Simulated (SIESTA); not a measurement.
# Parameter sweep on La₂O₃ (P1, 5 atoms in the cell)

```yaml
crystal:
  lattice:
    - [3.93078, 0.00000, 0.00000]
    - [-1.96539, 3.40415, 0.00000]
    - [0.00000, 0.00000, 6.11195]
  atoms:
    - { symbol: La, position: [0.66753, 0.33186, 0.75409] }
    - { symbol: La, position: [0.33317, 0.66842, 0.24581] }
    - { symbol: O, position: [0.66576, 0.32950, 0.35425] }
    - { symbol: O, position: [0.33646, 0.67093, 0.64442] }
    - { symbol: O, position: [0.99708, 0.99930, 0.00143] }
```

Base run A: GGA PBE, numerical atomic orbitals DZP, PseudoDojo PBE standard norm-conserving potentials (rewritten from UPF to PSML) (SIESTA), self-consistent single point.

Its settings: XC.functional = GGA; XC.authors = PBE; potentials = PseudoDojo PBE standard; PAO.BasisSize = DZP; PAO.EnergyShift = 0.005 Ry; MeshCutoff = 400 Ry; kgrid.MonkhorstPack = 5 5 3; OccupationFunction = MP; OccupationMPOrder = 0; ElectronicTemperature = 0.02 eV; MaxSCFIterations = 150; SCF.Mixer.Method = Pulay; SCF.Mixer.Weight = 0.25; SCF.Mixer.History = 8; SCF.DM.Tolerance = 1.0E-05.

The starting cell comes from a database of computed structures (which also holds hypothetical and non-ambient phases and stackings), without a prior relaxation at this level. Its atoms were displaced at random from the sites of space group no. 164. Values carry the incompleteness of an atom-centred basis. In the base run, with a pressure of about 7 GPa the cell is away from its equilibrium volume at this level.

ΔF is the free energy per atom less that of run A. 

Run A gave: pressure (GPa) 7.20; largest force (eV/Å) 0.356; gap on the mesh (eV) 3.864.

Runs:
- B: PAO.SplitNorm = 0.05
- C: PAO.SplitNorm = 0.1
- D: PAO.SplitNorm = 0.15
- E: PAO.SplitNorm = 0.2
- F: PAO.SplitNorm = 0.3

What does run F change against A?

The free energy rises by 28.7 meV/atom, the pressure goes from 7.20 to 7.06 GPa, the largest force goes from 0.356 to 0.246 eV/Å and the gap on the mesh goes from 3.864 to 3.774 eV.

What does run B change against A?

The free energy rises by 62.0 meV/atom, the pressure goes from 7.20 to 8.45 GPa, the largest force goes from 0.356 to 0.445 eV/Å and the gap on the mesh goes from 3.864 to 3.775 eV.

What does run E change against A?

The free energy drops by 2.5 meV/atom, the pressure goes from 7.20 to 6.86 GPa, the largest force goes from 0.356 to 0.288 eV/Å and the gap on the mesh goes from 3.864 to 3.849 eV.

| run | ΔF (meV/atom) | pressure (GPa) | largest force (eV/Å) | gap on the mesh (eV) |
|---|---|---|---|---|
| A | 0.00 | 7.20 | 0.356 | 3.864 |
| B | 62.0 | 8.45 | 0.445 | 3.775 |
| C | 21.8 | 7.69 | 0.400 | 3.848 |
| D | 0.00 | 7.20 | 0.356 | 3.864 |
| E | -2.5 | 6.86 | 0.288 | 3.849 |
| F | 28.7 | 7.06 | 0.246 | 3.774 |
